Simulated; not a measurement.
A 121-atom cell of O interstitial in alpha Ga2O3, charge −2, off equilibrium (a step of a relaxation). Computed with PBE, PAW (plane waves to 420 eV). 2×2×2 Γ-centred k-points, no spin polarisation. The relaxation began from host sites, with small random moves. Other starts of this defect can end lower.

```
121
Lattice="10.116 0.000 0.000 -5.058 8.760 0.000 0.000 0.000 13.623" Properties=species:S:1:pos:R:3 pbc="T T T"
Ga     0.009    -0.025     1.910
Ga    -0.012    -0.012     4.828
Ga    -0.014     0.037     8.757
Ga     0.015     0.021    11.648
Ga     0.005     2.921     0.303
Ga    -0.039     2.831     4.150
Ga    -0.096     3.048     7.135
Ga     0.004     2.949    11.047
Ga     2.533     1.437     2.590
Ga     2.456     1.504     6.515
Ga     2.534     1.491     9.386
Ga     2.537     1.468    13.339
O     -0.674     1.212     3.224
O     -1.746     3.076    10.192
O     -0.760     1.604    12.484
O     -1.717     2.420     5.004
O      1.564    -0.040     3.397
O      0.769     1.361    10.217
O      0.735     1.591     5.649
O     -0.768     4.261    12.489
O      1.740     0.155     7.953
O      1.025     1.452     1.107
O      1.548     2.921    12.521
O      0.696     4.259     5.724
O      3.308     0.128     1.139
O      1.748     2.816     7.961
O      3.526     0.023    10.233
O      1.742     3.033     3.415
O      4.023     1.466     7.968
O      3.308     2.789     1.159
Ga    -2.552     4.382     2.027
Ga    -2.448     4.263     5.037
Ga    -2.404     4.354     8.530
Ga    -2.536     4.410    11.587
Ga    -2.509     7.292     0.309
Ga    -2.528     7.261     4.224
Ga    -2.530     7.348     7.083
Ga    -2.537     7.340    11.063
Ga    -0.011     5.837     2.601
Ga    -0.011     5.871     6.644
Ga     0.029     5.900     9.597
Ga     0.004     5.840    13.343
O     -3.313     5.697     3.400
O     -4.291     7.469    10.228
O     -3.288     5.993    12.507
O     -4.086     7.301     5.673
O     -0.998     4.382     3.417
O     -1.767     5.776    10.288
O     -1.738     6.106     5.642
O     -3.284     8.644    12.487
O     -0.416     4.633     8.324
O     -1.530     5.835     1.155
O     -0.970     7.323    12.522
O     -1.792     8.699     5.691
O      0.773     4.507     1.149
O     -0.784     7.217     7.966
O      1.092     4.417    10.361
O     -0.756     7.452     3.398
O      1.642     5.926     7.975
O      0.771     7.163     1.159
Ga     5.070     0.002     1.987
Ga     5.031    -0.006     4.888
Ga     5.054     0.029     8.766
Ga     5.071     0.029    11.684
Ga     5.073     2.923     0.316
Ga     5.048     2.937     4.225
Ga     5.009     2.917     7.134
Ga     5.072     2.945    11.045
Ga     7.597     1.468     2.621
Ga     7.580     1.500     6.467
Ga     7.549     1.484     9.388
Ga     7.595     1.470    13.335
O      4.285     1.329     3.415
O      3.320     3.064    10.224
O      4.291     1.610    12.511
O      3.482     2.937     5.689
O      6.603     0.003     3.418
O      5.811     1.312    10.271
O      5.776     1.597     5.695
O      4.293     4.256    12.514
O      6.818     0.130     7.956
O      6.053     1.441     1.117
O      6.607     2.932    12.487
O      5.785     4.232     5.656
O      8.349     0.117     1.100
O      6.649     2.689     8.092
O      8.585     0.038    10.207
O      6.704     3.055     3.262
O      9.102     1.496     7.907
O      8.366     2.795     1.141
Ga     2.536     4.378     1.982
Ga     2.464     4.375     4.884
Ga     2.518     4.420     8.781
Ga     2.550     4.387    11.694
Ga     2.521     7.300     0.311
Ga     2.524     7.289     4.259
Ga     2.564     7.329     7.118
Ga     2.580     7.318    11.062
Ga     5.052     5.823     2.595
Ga     5.056     5.837     6.502
Ga     5.106     5.846     9.390
Ga     5.073     5.848    13.326
O      1.743     5.694     3.429
O      0.801     7.469    10.267
O      1.779     5.993    12.529
O      0.981     7.302     5.689
O      4.026     4.374     3.400
O      3.345     5.737    10.244
O      3.293     5.944     5.667
O      1.780     8.639    12.491
O      4.295     4.534     7.955
O      3.521     5.844     1.142
O      4.084     7.317    12.486
O      3.295     8.568     5.685
O      5.818     4.532     1.117
O      4.321     7.194     7.952
O      6.051     4.401    10.257
O      4.278     7.394     3.403
O      6.601     5.872     7.958
O      5.835     7.168     1.121
O     -1.816     3.862     6.779
```

Which atoms (counted from 1) feel the largest forces, and how much energy is released by the end of this relaxation?


```
atom     Fx     Fy     Fz  size (eV/Å)
----  -----  -----  -----  -----------
Ga7    0.54  -0.15   0.27         0.62
O121  -0.22  -0.21  -0.17         0.35
O16   -0.27   0.07  -0.13         0.31
O51   -0.14   0.26  -0.07         0.30
Ga70   0.21   0.12  -0.04         0.25
```
Relaxation lowers the energy by 0.57 eV.
